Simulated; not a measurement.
By hand: formation energy of InAgTe2 (chalcopyrite, I-42d) from the elements

Subject: the formation energy of InAgTe2 (chalcopyrite, I-42d) from the elements. Reaction: 2 Te (P3₁21) + In (I4/mmm) + Ag (fcc) → InAgTe2 (chalcopyrite). The sign is products less reactants. The value is per atom of the solid.

InAgTe2 (chalcopyrite, I-42d), 8 atoms in the cell; metallic (partly filled levels) with PBE. Conventional cell: a = 6.471 Å, b = 6.471 Å, c = 12.798 Å, α = 90.00°, β = 90.00°, γ = 90.00°.

Method: PAW, neutral cells at 0 K with nuclei at rest, on structures from PBE+D3(BJ). The program runs with its PAW set soft_1. The runs are scalar-relativistic, without spin-orbit coupling.

Total energies of the cells in eV, at zero smearing width. They compare only within one column; the weights balance every element.

```json
[
 {"cell": "InAgTe2 (chalcopyrite)", "atoms": "8", "weight": "+1", "PBE+D3(BJ)": "-54302.31022"},
 {"cell": "Te (P3₁21)", "atoms": "3", "weight": "−4/3", "PBE+D3(BJ)": "-20941.47473"},
 {"cell": "In (I4/mmm)", "atoms": "1", "weight": "−2", "PBE+D3(BJ)": "-5598.24406"},
 {"cell": "Ag (fcc)", "atoms": "1", "weight": "−2", "PBE+D3(BJ)": "-7591.19356"}
]
```

PBE+D3(BJ): (-54302.31022) − 4/3 × (-20941.47473) − 2 × (-5598.24406) − 2 × (-7591.19356) = -1.469 eV; dividing by 8 atoms gives -0.18 eV/atom.

What follows from the PBE+D3(BJ) value: A formula unit of InAgTe2 has 4 atoms, so it forms with -0.1836 × 4 = -0.734 eV, or -70.8 kJ/mol at 96.485 kJ/mol per eV.
